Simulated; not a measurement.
Start of a relaxation of GaSe on GaSe:

```yaml
crystal:
  lattice:
    - [9.97690, 0.00000, 0.00000]
    - [-4.98845, 8.64025, 0.00000]
    - [0.00000, 0.00000, 30.85000]
  atoms:
    - { symbol: Se, position: [0.23810, 0.04762, 0.29173] }
    - { symbol: Se, position: [0.38095, 0.47619, 0.29173] }
    - { symbol: Se, position: [0.52381, 0.90476, 0.29173] }
    - { symbol: Se, position: [0.66667, 0.33333, 0.29173] }
    - { symbol: Se, position: [0.80952, 0.76191, 0.29173] }
    - { symbol: Se, position: [0.95238, 0.19048, 0.29173] }
    - { symbol: Se, position: [0.09524, 0.61905, 0.29173] }
    - { symbol: Ga, position: [0.19048, 0.23809, 0.32966] }
    - { symbol: Ga, position: [0.33333, 0.66667, 0.32966] }
    - { symbol: Ga, position: [0.47619, 0.09524, 0.32966] }
    - { symbol: Ga, position: [0.61905, 0.52381, 0.32966] }
    - { symbol: Ga, position: [0.76190, 0.95238, 0.32966] }
    - { symbol: Ga, position: [0.90476, 0.38095, 0.32966] }
    - { symbol: Ga, position: [0.04762, 0.80952, 0.32966] }
    - { symbol: Ga, position: [0.19048, 0.23809, 0.40940] }
    - { symbol: Ga, position: [0.33333, 0.66667, 0.40940] }
    - { symbol: Ga, position: [0.47619, 0.09524, 0.40940] }
    - { symbol: Ga, position: [0.61905, 0.52381, 0.40940] }
    - { symbol: Ga, position: [0.76190, 0.95238, 0.40940] }
    - { symbol: Ga, position: [0.90476, 0.38095, 0.40940] }
    - { symbol: Ga, position: [0.04762, 0.80952, 0.40940] }
    - { symbol: Se, position: [0.23810, 0.04762, 0.44733] }
    - { symbol: Se, position: [0.38095, 0.47619, 0.44733] }
    - { symbol: Se, position: [0.52381, 0.90476, 0.44733] }
    - { symbol: Se, position: [0.66667, 0.33333, 0.44733] }
    - { symbol: Se, position: [0.80952, 0.76191, 0.44733] }
    - { symbol: Se, position: [0.95238, 0.19048, 0.44733] }
    - { symbol: Se, position: [0.09524, 0.61905, 0.44733] }
    - { symbol: Se, position: [0.33333, 0.66667, 0.55267] }
    - { symbol: Se, position: [0.19048, 0.95238, 0.55267] }
    - { symbol: Se, position: [0.47619, 0.38095, 0.55267] }
    - { symbol: Se, position: [0.76190, 0.80952, 0.55267] }
    - { symbol: Se, position: [0.61905, 0.09524, 0.55267] }
    - { symbol: Se, position: [0.90476, 0.52381, 0.55267] }
    - { symbol: Se, position: [0.04762, 0.23809, 0.55267] }
    - { symbol: Ga, position: [0.38095, 0.90476, 0.59060] }
    - { symbol: Ga, position: [0.23809, 0.19048, 0.59060] }
    - { symbol: Ga, position: [0.52381, 0.61905, 0.59060] }
    - { symbol: Ga, position: [0.80952, 0.04762, 0.59060] }
    - { symbol: Ga, position: [0.66667, 0.33333, 0.59060] }
    - { symbol: Ga, position: [0.95238, 0.76191, 0.59060] }
    - { symbol: Ga, position: [0.09524, 0.47619, 0.59060] }
    - { symbol: Ga, position: [0.38095, 0.90476, 0.67034] }
    - { symbol: Ga, position: [0.23809, 0.19048, 0.67034] }
    - { symbol: Ga, position: [0.52381, 0.61905, 0.67034] }
    - { symbol: Ga, position: [0.80952, 0.04762, 0.67034] }
    - { symbol: Ga, position: [0.66667, 0.33333, 0.67034] }
    - { symbol: Ga, position: [0.95238, 0.76191, 0.67034] }
    - { symbol: Ga, position: [0.09524, 0.47619, 0.67034] }
    - { symbol: Se, position: [0.33333, 0.66667, 0.70827] }
    - { symbol: Se, position: [0.19048, 0.95238, 0.70827] }
    - { symbol: Se, position: [0.47619, 0.38095, 0.70827] }
    - { symbol: Se, position: [0.76190, 0.80952, 0.70827] }
    - { symbol: Se, position: [0.61905, 0.09524, 0.70827] }
    - { symbol: Se, position: [0.90476, 0.52381, 0.70827] }
    - { symbol: Se, position: [0.04762, 0.23809, 0.70827] }
```

Method: PBE+D3(BJ) (plane waves to 420 eV, PAW). Scalar-relativistic, without spin–orbit coupling. Its k-point mesh 3×3×1, Fermi–Dirac width 0.01 eV. A dipole correction is on.

Held fixed: the whole cell; free forces relaxed under 0.02 eV/Å.

**Question.** What does it relax into, and how much energy is released?

**Answer.** The energy falls by 0.107 eV, and the end has space group P321, which the start had and the run cannot lower; the largest move of an atom within the cell is 0.124 Å (Se26).

```yaml
crystal:
  lattice:
    - [9.97690, 0.00000, 0.00000]
    - [-4.98845, 8.64025, 0.00000]
    - [0.00000, 0.00000, 30.85000]
  atoms:
    - { symbol: Se, position: [0.23888, 0.04830, 0.28841] }
    - { symbol: Se, position: [0.38133, 0.47677, 0.28801] }
    - { symbol: Se, position: [0.52323, 0.90457, 0.28801] }
    - { symbol: Se, position: [0.66667, 0.33333, 0.28817] }
    - { symbol: Se, position: [0.80942, 0.76112, 0.28841] }
    - { symbol: Se, position: [0.95170, 0.19058, 0.28841] }
    - { symbol: Se, position: [0.09543, 0.61867, 0.28801] }
    - { symbol: Ga, position: [0.19064, 0.23906, 0.32631] }
    - { symbol: Ga, position: [0.33333, 0.66667, 0.32649] }
    - { symbol: Ga, position: [0.47709, 0.09542, 0.32665] }
    - { symbol: Ga, position: [0.61833, 0.52291, 0.32665] }
    - { symbol: Ga, position: [0.76094, 0.95158, 0.32631] }
    - { symbol: Ga, position: [0.90458, 0.38167, 0.32665] }
    - { symbol: Ga, position: [0.04842, 0.80936, 0.32631] }
    - { symbol: Ga, position: [0.19062, 0.23952, 0.40548] }
    - { symbol: Ga, position: [0.33333, 0.66667, 0.40580] }
    - { symbol: Ga, position: [0.47767, 0.09569, 0.40599] }
    - { symbol: Ga, position: [0.61801, 0.52233, 0.40599] }
    - { symbol: Ga, position: [0.76048, 0.95111, 0.40548] }
    - { symbol: Ga, position: [0.90431, 0.38199, 0.40599] }
    - { symbol: Ga, position: [0.04889, 0.80938, 0.40548] }
    - { symbol: Se, position: [0.23865, 0.04912, 0.44334] }
    - { symbol: Se, position: [0.38033, 0.47652, 0.44436] }
    - { symbol: Se, position: [0.52348, 0.90381, 0.44436] }
    - { symbol: Se, position: [0.66667, 0.33333, 0.44477] }
    - { symbol: Se, position: [0.81047, 0.76135, 0.44334] }
    - { symbol: Se, position: [0.95088, 0.18953, 0.44334] }
    - { symbol: Se, position: [0.09619, 0.61967, 0.44436] }
    - { symbol: Se, position: [0.33333, 0.66667, 0.55523] }
    - { symbol: Se, position: [0.18953, 0.95088, 0.55666] }
    - { symbol: Se, position: [0.47652, 0.38033, 0.55564] }
    - { symbol: Se, position: [0.76135, 0.81047, 0.55666] }
    - { symbol: Se, position: [0.61967, 0.09619, 0.55564] }
    - { symbol: Se, position: [0.90381, 0.52348, 0.55564] }
    - { symbol: Se, position: [0.04912, 0.23865, 0.55666] }
    - { symbol: Ga, position: [0.38199, 0.90431, 0.59401] }
    - { symbol: Ga, position: [0.23952, 0.19062, 0.59452] }
    - { symbol: Ga, position: [0.52233, 0.61801, 0.59401] }
    - { symbol: Ga, position: [0.80938, 0.04889, 0.59452] }
    - { symbol: Ga, position: [0.66667, 0.33333, 0.59420] }
    - { symbol: Ga, position: [0.95111, 0.76048, 0.59452] }
    - { symbol: Ga, position: [0.09569, 0.47767, 0.59401] }
    - { symbol: Ga, position: [0.38167, 0.90458, 0.67335] }
    - { symbol: Ga, position: [0.23906, 0.19064, 0.67369] }
    - { symbol: Ga, position: [0.52291, 0.61833, 0.67335] }
    - { symbol: Ga, position: [0.80936, 0.04842, 0.67369] }
    - { symbol: Ga, position: [0.66667, 0.33333, 0.67351] }
    - { symbol: Ga, position: [0.95158, 0.76094, 0.67369] }
    - { symbol: Ga, position: [0.09542, 0.47709, 0.67335] }
    - { symbol: Se, position: [0.33333, 0.66667, 0.71183] }
    - { symbol: Se, position: [0.19058, 0.95170, 0.71159] }
    - { symbol: Se, position: [0.47677, 0.38133, 0.71199] }
    - { symbol: Se, position: [0.76112, 0.80942, 0.71159] }
    - { symbol: Se, position: [0.61867, 0.09543, 0.71199] }
    - { symbol: Se, position: [0.90457, 0.52323, 0.71199] }
    - { symbol: Se, position: [0.04830, 0.23888, 0.71159] }
```
